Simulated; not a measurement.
Take ZnS (space group R3m, No. 160; a = 3.784 Å, c = 27.900 Å (hexagonal axes)) as the base.

Calculations: DFT with PBEsol, PAW potentials and a 420 eV plane-wave cutoff, spin-orbit coupling left out.

Before the change:

| Item | Result |
|---|---|
| Volume per atom | 19.22 Å³ |
| Valley order | Γ 2.13 eV; L (0, 0, 1/2) 3.18 eV; F (1/2, 0, 1/2) 3.20 eV |

Now apply this change: cell and atoms relaxed at a pressure of 0.7 GPa.

Question: Predict the new volume per atom and valley order.

Answer: The volume per atom falls by 0.17 Å³ (19.22 Å³ → 19.05 Å³); the valley order (the lowest conduction-band minima on the path, energy above the VBM, named in the base's zone) goes from Γ 2.13 eV; L (0, 0, 1/2) 3.18 eV; F (1/2, 0, 1/2) 3.20 eV to Γ 2.17 eV; L (0, 0, 1/2) 3.17 eV; F (1/2, 0, 1/2) 3.20 eV.

The levels and masses belong to the bands next to the band gap. Load acts through the strain it causes; cell and atoms are relaxed under it. Stability against distortions was not tested. This is not the structure that ZnS has at room temperature and ambient pressure.
